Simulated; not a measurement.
## What Bi interstitial (started 2.24 Å from the nearest host atom), symmetric start does to hypothetical zinc blende BiB

The parent structure is a 16-atom supercell of BiB in the zinc blende structure (space group F-43m, No. 216; a = 5.4905 Å; a hypothetical phase, not in the database extracts checked) at its relaxed geometry.

Perturbation: one Bi atom is added in an open site, starting 2.24 Å from the nearest host atom, atoms relaxed at fixed cell.

Method: r2SCAN (PAW; 500 eV plane waves; no spin-orbit coupling). k-mesh 4×4×4 (Γ-centred); smearing 0.01 eV (Fermi–Dirac).

```tsv
quantity	base	changed	shift
pressure	-0.1 GPa	14.9 GPa	+15.0 GPa
final site of the added atom	–	4 B at 2.40 Å and 6 Bi at 2.96 Å	–
```

Final structure:

```yaml
crystal:
  lattice:
    - [0.00000, 5.49049, 5.49049]
    - [5.49049, 0.00000, 5.49049]
    - [5.49049, 5.49049, 0.00000]
  atoms:
    - { symbol: Bi, position: [0.36872, 0.37709, 0.37709] }
    - { symbol: Bi, position: [0.38648, 0.39670, 0.85841] }
    - { symbol: Bi, position: [0.38648, 0.85841, 0.39670] }
    - { symbol: Bi, position: [0.38648, 0.85841, 0.85841] }
    - { symbol: Bi, position: [0.84865, 0.39680, 0.39680] }
    - { symbol: Bi, position: [0.84865, 0.39680, 0.85775] }
    - { symbol: Bi, position: [0.84865, 0.85775, 0.39680] }
    - { symbol: Bi, position: [0.86719, 0.87760, 0.87760] }
    - { symbol: B, position: [0.99140, 0.00155, 0.00155] }
    - { symbol: B, position: [0.99140, 0.00155, 0.50549] }
    - { symbol: B, position: [0.99140, 0.50549, 0.00155] }
    - { symbol: B, position: [0.99708, 0.50097, 0.50097] }
    - { symbol: B, position: [0.49505, 0.00165, 0.00165] }
    - { symbol: B, position: [0.49180, 0.00525, 0.50148] }
    - { symbol: B, position: [0.49180, 0.50148, 0.00525] }
    - { symbol: B, position: [0.49180, 0.50148, 0.50148] }
    - { symbol: Bi, position: [0.11696, 0.12768, 0.12768] }
```

In so small a cell the defect repeats every few ångströms: this is an ordered compound, not a dilute defect. The mesh was chosen for an insulator and is coarse for the gapless case. The defect started on the symmetric site and kept its symmetry, so it may sit on a saddle. Seeded moments were not kept for Bi interstitial (started 2.24 Å from the nearest host atom). The defect cell is spin-polarised and ends with 0.1 μB.
